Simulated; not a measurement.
The (110) surface of rock-salt NaCl in its 1x1 cell (cut with top plane Cl + Na, bottom plane Cl + Na), outermost plane spacing 2.01 Å in the ideal cut

The numbers are results of HSE06, at the PBE geometry (plane waves to 420 eV, PAW), not measurements.

Model: 14-atom slab, Cl7Na7, 12.1 Å thick at the start, 4x3x1 mesh, Fermi-Dirac 0.025 eV, dipole correction, single point; on the structure that PBE left under its start's symmetry; no spin, no spin-orbit, no U.

* **surface energy (mean of both faces)**: 0.33 J/m^2
* **ionisation potential (bulk valence edge below the top vacuum level)**: 7.76 eV
* **electron affinity (the ionisation potential less the bulk band gap)**: 1.40 eV
* **cost**: very roughly 8 core-minutes
